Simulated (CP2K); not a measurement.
A self-consistent single point of ScCl3 (R-3, 8 atoms in the cell) with CP2K.

Computed with LDA (Pade form), GPW, DZVP-MOLOPT-SR-GTH basis, GTH-PADE potentials (GTH_POTENTIALS) in CP2K 2026.2.

```xyz
8
Lattice="7.1205 0.0000 0.0000 4.2365 5.7231 0.0000 4.2365 2.1349 5.3100" Properties=species:S:1:pos:R:3 pbc="T T T"
Sc     5.1976     2.6192     1.7699
Sc    10.3959     5.2388     3.5401
Cl     7.2931     2.6665     0.4113
Cl     8.3003     5.1915     4.8988
Cl     5.4453     5.0430     2.3206
Cl    10.1481     2.8150     2.9894
Cl     6.4824     1.9764     3.8134
Cl     9.1111     5.8816     1.4966
```

Reference input (self-consistent single point, DFT PBEsol, GPW, DZVP-MOLOPT-SR-GTH basis, GTH-PBE potentials (GTH_POTENTIALS)): CUTOFF = 600 Ry; REL_CUTOFF = 60 Ry; SMEAR/METHOD = FERMI_DIRAC; ELECTRONIC_TEMPERATURE = 232.09 K; KPOINTS/SCHEME = MONKHORST-PACK 4 4 4; GAMMA_CENTERED = T; XC_FUNCTIONAL = PBE:PBESOL; Sc/BASIS_SET = DZVP-MOLOPT-SR-GTH; Sc/POTENTIAL = GTH-PBE-q11; Cl/BASIS_SET = DZVP-MOLOPT-SR-GTH; Cl/POTENTIAL = GTH-PBE-q7; METHOD = GPW. This run's input differs from it in these lines:

```diff
@@ -44,6 +44,3 @@
     &XC
-      &XC_FUNCTIONAL
-        &PBE
-          PARAMETRIZATION PBESOL
-        &END PBE
+      &XC_FUNCTIONAL PADE
       &END XC_FUNCTIONAL
@@ -84,3 +81,3 @@
       BASIS_SET DZVP-MOLOPT-SR-GTH
-      POTENTIAL GTH-PBE-q11
+      POTENTIAL GTH-PADE-q11
     &END KIND
@@ -88,3 +85,3 @@
       BASIS_SET DZVP-MOLOPT-SR-GTH
-      POTENTIAL GTH-PBE-q7
+      POTENTIAL GTH-PADE-q7
     &END KIND
```

Output (repeated stretches shortened):

```
 SCF WAVEFUNCTION OPTIMIZATION

  Step     Update method      Time    Convergence         Total energy    Change
     1 NoMix/Diag. 0.20E+00      -     1.83155353      -183.8904267820 -1.84E+02
     2 Broy./Diag. 0.20E+00      -     0.02125024      -184.1518205430 -2.61E-01
     3 Broy./Diag. 0.20E+00      -     0.05417857      -183.8922552741  2.60E-01
     4 Broy./Diag. 0.20E+00      -     0.01377568      -183.7761650317  1.16E-01
     5 Broy./Diag. 0.20E+00      -     0.00521398      -183.7540247987  2.21E-02
     6 Broy./Diag. 0.20E+00      -     0.00141633      -183.7403963485  1.36E-02
   [... 9 lines left out ...]
    16 Broy./Diag. 0.20E+00      -     0.00000041      -183.7492516529  5.14E-05
    17 Broy./Diag. 0.20E+00      -     0.00000054      -183.7492794337 -2.78E-05
    18 Broy./Diag. 0.20E+00      -     0.00000010      -183.7492858985 -6.46E-06
    19 Broy./Diag. 0.20E+00      -     0.00000008      -183.7492807016  5.20E-06
  *** SCF run converged in    19 steps ***

  Overlap energy of the core charge distribution:               0.00000000000001
  Self energy of the core charge distribution:               -379.59933304206186
  Core Hamiltonian energy:                                     88.85383985609724
  Hartree energy:                                             136.23388684196237
  Exchange-correlation energy:                                -29.23767435764350
  Electronic entropic energy:                                  -0.00000000000000
  Fermi energy:                                                 0.05555151358587

  Total energy:                                              -183.74928070164574
  Total energy (extrapolated to T->0):                       -183.74928070164574

   [... lines left out ...]

 STRESS| Analytical stress tensor [bar]
 STRESS|                        x                   y                   z
 STRESS|      x       -3.22327792360E+04   1.94139021541E+03   1.31191606427E+03
 STRESS|      y        1.94139021541E+03  -3.51070070281E+04   6.61101472899E+02
 STRESS|      z        1.31191606427E+03   6.61101472899E+02  -3.56385448693E+04
 STRESS| 1/3 Trace                                            -3.43261103778E+04
```

The run converged in 19 iterations. Against the reference run the pressure goes from -1.45 to -3.43 GPa, the largest force goes from 0.191 to 0.382 eV/Å and the gap on the mesh goes from 3.730 to 3.634 eV.

The starting cell comes from a database of computed structures (which also holds hypothetical and non-ambient phases and stackings), without a prior relaxation at this level. Values carry the incompleteness of an atom-centred basis. With a pressure of about -3 GPa the cell is away from its equilibrium volume at this level.

Cost on one core of a shared machine: roughly 50 s.
